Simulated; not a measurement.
Unnamed-code run on a (111) slab of Fe (cut from a parent of space group no. 229; 20 atoms in the cell): self-consistent single point.

Method: LDA (PW92), PAW files made with PBE (plane waves; the unnamed code).

The input file:

Unnamed-code input:
```yaml
crystal:
  lattice:
    - [8.09790000, 0.00000000, 0.00000000]
    - [2.02447500, 3.50649400, 0.00000000]
    - [0.00000000, 0.00000000, 19.43840000]
  atoms:
    - { symbol: Fe, position: [0.37500000, 0.75000000, 0.35118600], spin: 4.0 }
    - { symbol: Fe, position: [0.87500000, 0.75000000, 0.35118600], spin: 4.0 }
    - { symbol: Fe, position: [0.20833400, 0.41666700, 0.30866700], spin: 4.0 }
    - { symbol: Fe, position: [0.70833400, 0.41666700, 0.30866700], spin: 4.0 }
    - { symbol: Fe, position: [0.20833400, 0.41666700, 0.43622400], spin: 4.0 }
    - { symbol: Fe, position: [0.70833400, 0.41666700, 0.43622400], spin: 4.0 }
    - { symbol: Fe, position: [0.04166600, 0.08333300, 0.39370500], spin: 4.0 }
    - { symbol: Fe, position: [0.54166600, 0.08333300, 0.39370500], spin: 4.0 }
    - { symbol: Fe, position: [0.04166600, 0.08333300, 0.52126200], spin: 4.0 }
    - { symbol: Fe, position: [0.54166600, 0.08333300, 0.52126200], spin: 4.0 }
    - { symbol: Fe, position: [0.37500000, 0.75000000, 0.47874300], spin: 4.0 }
    - { symbol: Fe, position: [0.87500000, 0.75000000, 0.47874300], spin: 4.0 }
    - { symbol: Fe, position: [0.37500000, 0.75000000, 0.60629500], spin: 4.0 }
    - { symbol: Fe, position: [0.87500000, 0.75000000, 0.60629500], spin: 4.0 }
    - { symbol: Fe, position: [0.20833400, 0.41666700, 0.56378100], spin: 4.0 }
    - { symbol: Fe, position: [0.70833400, 0.41666700, 0.56378100], spin: 4.0 }
    - { symbol: Fe, position: [0.20833400, 0.41666700, 0.69133300], spin: 4.0 }
    - { symbol: Fe, position: [0.70833400, 0.41666700, 0.69133300], spin: 4.0 }
    - { symbol: Fe, position: [0.04166600, 0.08333300, 0.64881400], spin: 4.0 }
    - { symbol: Fe, position: [0.54166600, 0.08333300, 0.64881400], spin: 4.0 }
basis:
  ecutwfc: 30.9 Ry
kpoints:
  mp_grid: { grid: [3, 5, 1] }
hamiltonian:
  xc: lda
  pseudopotentials: { paw: { folder: ./paw }, kind: paw }
magnetization:
  spin_polarized: true
scf:
  occupations: { method: gaussian, width: 0.0147 Ry }
output:
  forces: true
  eigenvalues: true
  stress: true
```

Output, abridged:

```
SCF iter   1: F=—  HF=-88389.838852 eV  |F-HF|=—  |Δ(HF+E_count)|=         —  Δρ=1.12e-1 (↑1.12e-1 ↓7.21e-2)  dr2=6.21e1  dr2_m=4.04e1  M=50.980 μB ∫|m|=51.427 μB  β_m=0.30  ethr=3.10e-3  ⟨swp⟩=11.7  Hψ=21536  notcnv=0  defer=70
Mixer restart at iter 1: flushing history
all-band conjugate gradients solve this SCF's bands
preconditioner: auto → LDOS
spin=Collinear: LDOS preconditioning applied to the charge; magnetization (m = ρ↑ − ρ↓) channel mixes plain (no charge-response kernel on spin).
   [... lines left out ...]
iter 15 met the thresholds in force, and the SCF goes on: an eigenvalue changes by 1.57 meV, over its tolerance of 1.00 meV (output.eigenvalues, Limitations)
SCF iter  15: F=-88384.400173 eV  HF=-88384.400173 eV  |F-HF|=1.16e-9  |Δ(HF+E_count)|=   2.07e-7  Δρ=2.19e-7 (↑1.65e-7 ↓2.19e-7)  dr2=9.60e-10  dr2_m=6.98e-11  M=50.075 μB ∫|m|=51.229 μB  β_m=0.73  ethr=5.41e-12  ⟨swp⟩=3.4  Hψ=11172  notcnv=0
SCF iter  16: F=-88384.400173 eV  HF=-88384.400173 eV  |F-HF|=7.28e-11  |Δ(HF+E_count)|=  3.78e-10  Δρ=7.80e-8 (↑7.80e-8 ↓6.65e-8)  dr2=9.31e-11  dr2_m=6.23e-12  M=50.075 μB ∫|m|=51.229 μB  ethr=1.00e-12  ⟨swp⟩=1.0  Hψ=8020  notcnv=0
SCF 1 converged in 16 iterations: F = -88384.400173 eV  dr2 = 9.31e-11
an eigenvalue changed by more than its tolerance at an iteration that met the thresholds in force, so the SCF went on 1 time …
Magnetization: 50.0750 μB (185.0375 up, 134.9625 down)
Absolute magnetization: 51.2300 μB (∫|ρ↑−ρ↓|, with the PAW one-centre terms)
Spin contamination: 0.6098 ħ² per cell (⟨S²⟩ above its minimum at these occupations)
Per-site moments (μB) at R_I (Å): [(2.402135397930137, 1.0227753495300003), (2.402135397930137, 1.0227753495300003), (2.827424401716025, 1.0227753495300003), (2.8274244017160246, 1.0227753495300003), (2.245412260258603, 1.0227736740506486), [...]
Free energy (F): -88384.400173 eV
Internal energy: -88383.952222 eV  (E = F + TS)
E sigma→0 (E₀):  -88384.176197 eV
   [... lines left out ...]
Fermi energy:    5.098447 eV
   [... lines left out ...]
  atom  20  Fe     0.00404071    -0.00357404    -0.90050763
--- Stress (GPa, compression-positive) ---
      -10.284010      -0.019137      -0.001884
       -0.019137     -10.206526      -0.032280
       -0.001884      -0.032280      -8.507601
  P = ⅓ Tr σ = -9.6660 GPa (-96.660 kbar)
  The stress holds the Pulay correction. Without it, at fixed plane waves, as pw.x and ABINIT print it: P = -9.7139 GPa
```

The run converged in 16 iterations. 

The starting cell comes from a database of computed structures (which also holds hypothetical and non-ambient phases and stackings), without a prior relaxation at this level. The slab is cut from that crystal, and its faces are unrelaxed. The magnetic order is the one reached from the typed start; others were not searched systematically. Forces in this geometry exceed 1 eV/Å.

The mesh has a lower symmetry than the crystal, so small forces and shears that the space group forbids can appear.

These are the values that this program gave, and no reference: magnetic slabs can end in a higher state.

Cost on one core of a shared machine: roughly 4 min.
